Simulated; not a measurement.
A calculation on chalcopyrite LiInTe2 returned lattice constant a 6.280 Å, lattice parameter c 12.453 Å, equilibrium volume per atom 30.70 Å³/atom, bulk modulus 29.8 GPa, cohesive energy 3.39 eV/atom.

For reference: equilibrium volume per atom 31.88 Å³/atom (measured, temperature not stated, no zero-point or thermal correction, from a published cell, temperature and pressure not stated; as tabulated in Ma and Brik (2014), arXiv:1410.7489).

Task: Which level of theory produced these numbers?
A. r²SCAN
B. PBE
C. PBEsol-D3(BJ)
D. PBE-D3(BJ)

Result: C, PBEsol-D3(BJ)

The others give: r²SCAN 6.493 Å, 12.668 Å, 33.38 Å³/atom, 25.9 GPa, 2.91 eV/atom; PBE-D3(BJ) 6.363 Å, 12.639 Å, 31.98 Å³/atom, 27.9 GPa, 3.11 eV/atom; PBE 6.528 Å, 12.793 Å, 34.08 Å³/atom, 23.4 GPa, 2.83 eV/atom.

Unless a cell is named, each level is at its own relaxed cell (PBE 34.08, PBE-D3(BJ) 31.98, PBEsol-D3(BJ) 30.70, r²SCAN 33.38 Å³/atom).

The program's density-functional and Hartree–Fock values are scalar-relativistic unless marked +SOC, with PAW data made under PBE.
